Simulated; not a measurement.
A run of Sr (8 GPa uniaxial tension along x) with r2SCAN, scalar-relativistic without spin-orbit coupling.

Input:
```yaml
crystal:
  lattice:
    - [0, 3.0499494762, 3.0499494762]
    - [3.0499494762, 0, 3.0499494762]
    - [3.0499494762, 3.0499494762, 0]
  atoms:
    - { symbol: Sr, position: [0, 0, 0] }
basis: { ecutwfc: 500, ecutrho_ratio: 4, xc_grid: 4, fft_grid_basis: typed }
kpoints: { mp_grid: { grid: [13, 13, 13] } }
hamiltonian:
  xc: r2scan
  dispersion: none
  pseudopotentials: { kind: paw }
scf: { occupations: { method: fermi_dirac, width: 0.05 } }
relax: { f_tol: 0.005, max_steps: 50, cell: { stress_tol: 0.01, sigma_target: [-8, 0, 0, 0, 0, 0] } }
output: { forces: true, stress: true }
checkpoint: { write: state.ck, write_every: 1000 }
```

Last progress lines:
```
SCF iter   1: F=—  HF=-3554.003932 eV  |F-HF|=—  |Δ(HF+E_count)|=         —  Δρ=4.25e-4  dr2=1.52e-4  dr2_τ=1.37e-3  ethr=1.59e-6  ⟨swp⟩=3.3  Hψ=18805  notcnv=0
SCF iter   2: F=—  HF=-3554.009985 eV  |F-HF|=—  |Δ(HF+E_count)|=   6.05e-3  Δρ=1.13e-4  dr2=7.08e-5  dr2_τ=1.13e-6  ethr=1.52e-6  ⟨swp⟩=2.0  Hψ=3540  notcnv=0
SCF iter   3: F=—  HF=-3554.009993 eV  |F-HF|=—  |Δ(HF+E_count)|=   8.06e-6  Δρ=3.00e-5  dr2=1.13e-5  dr2_τ=2.15e-7  ethr=7.08e-7  ⟨swp⟩=2.0  Hψ=1976  notcnv=0
SCF iter   4: F=—  HF=-3554.009996 eV  |F-HF|=—  |Δ(HF+E_count)|=   2.63e-6  Δρ=1.34e-5  dr2=1.37e-6  dr2_τ=6.01e-8  ethr=1.13e-7  ⟨swp⟩=2.0  Hψ=1980  notcnv=0
SCF iter   5: F=—  HF=-3554.010002 eV  |F-HF|=—  |Δ(HF+E_count)|=   6.41e-6  Δρ=5.35e-6  dr2=7.25e-8  dr2_τ=4.96e-9  ethr=1.37e-8  ⟨swp⟩=2.1  Hψ=2037  notcnv=0
SCF iter   6: F=—  HF=-3554.010003 eV  |F-HF|=—  |Δ(HF+E_count)|=   1.36e-7  Δρ=1.28e-6  dr2=5.43e-9  dr2_τ=2.30e-10  ethr=7.25e-10  ⟨swp⟩=2.0  Hψ=2655  notcnv=0
SCF iter   7: F=—  HF=-3554.010003 eV  |F-HF|=—  |Δ(HF+E_count)|=   1.13e-8  Δρ=2.25e-7  dr2=1.80e-10  dr2_τ=4.27e-12  ethr=5.43e-11  ⟨swp⟩=2.9  Hψ=2963  notcnv=0
SCF iter   8: F=—  HF=-3554.010003 eV  |F-HF|=—  |Δ(HF+E_count)|=  2.72e-10  Δρ=7.58e-8  dr2=1.30e-11  dr2_τ=4.59e-13  ethr=1.80e-12  ⟨swp⟩=3.0  Hψ=2775  notcnv=0
SCF iter   9: F=—  HF=-3554.010003 eV  |F-HF|=—  |Δ(HF+E_count)|=  1.05e-11  Δρ=1.01e-8  dr2=5.50e-13  dr2_τ=5.68e-15  ethr=1.30e-13 (applied; sched 1.00e-12)  ⟨swp⟩=3.0  Hψ=2866  notcnv=0
SCF iter  10: F=-3554.010003 eV  HF=-3554.010003 eV  |F-HF|=4.55e-13  |Δ(HF+E_count)|=  2.73e-12  Δρ=2.04e-9  dr2=8.16e-15  dr2_τ=2.66e-16  ethr=1.00e-12  ⟨swp⟩=5.4  Hψ=5885  notcnv=0
```

Task: Did the calculation succeed?

Result: Convergence was not reached. The program's message: variable-cell relaxation did not converge after 50 `relax_step` rows, as none of its last 1 fresh-basis SCF(s) at a relaxed cell met both thresholds with a finite energy. The last misses `relax.cell.stress_tol`: largest allowed force component 0.00e0 eV/Å (`relax.f_tol` 5.00e-3 eV/Å) , stress off the target on the free part of the cell 5.85e0 GPa (`relax.cell.stress_tol` 1.00e-2 GPa) […] The force on the single atom is zero by symmetry, so it says nothing about convergence. Over the 50 steps the cell grew from 56.7 to 155 Å³ per atom: it was being pulled apart under the load, not settling. No energy, gap or geometry from it is taken as a result.

sigma_target is in GPa, compression positive, in the order xx, yy, zz, yz, xz, xy. Relaxations keep the symmetry that start and load share; stability was not tested.
